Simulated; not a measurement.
# Al2Cu: pressure series

The parent structure is Al2Cu (space group I4/mcm, No. 140; a = 6.0596 Å, c = 4.8745 Å).

Cell and atoms are relaxed at each pressure.

Levels (PAW): PBE (420 eV, without spin-orbit coupling); r2SCAN (500 eV, no spin-orbit coupling); PBE+SOC (420 eV, noncollinear with spin-orbit coupling).

Pressures by level, all at the geometries relaxed with PBE:

| case | PBE | r2SCAN | PBE+SOC |
|---|---|---|---|
| base | 0.0 GPa | -3.7 GPa | 0.0 GPa |
| pressure −2 GPa | -2.0 GPa | -5.7 GPa | -2.0 GPa |
| pressure −1 GPa | -1.0 GPa | -4.7 GPa | -1.0 GPa |
| pressure 0.9 GPa | 0.9 GPa | -2.9 GPa | 0.9 GPa |
| pressure 2.1 GPa | 2.1 GPa | -1.7 GPa | 2.1 GPa |
| pressure 4.5 GPa | 4.5 GPa | 0.7 GPa | 4.5 GPa |
| pressure 22.5 GPa | 22.5 GPa | 18.4 GPa | 22.5 GPa |
| pressure 30 GPa | 30.0 GPa | 25.8 GPa | 30.0 GPa |

Single points use the geometry relaxed with PBE. Their cutoffs differ, which shifts pressures a little. The spin-orbit shifts are approximate. Load acts through the strain it causes; cell and atoms are relaxed under it. No symmetry-breaking start was tried, so stability is untested. Competing phases were not computed, and the real material may leave this structure well within this range. The runs without spin-orbit coupling are not spin-polarised.
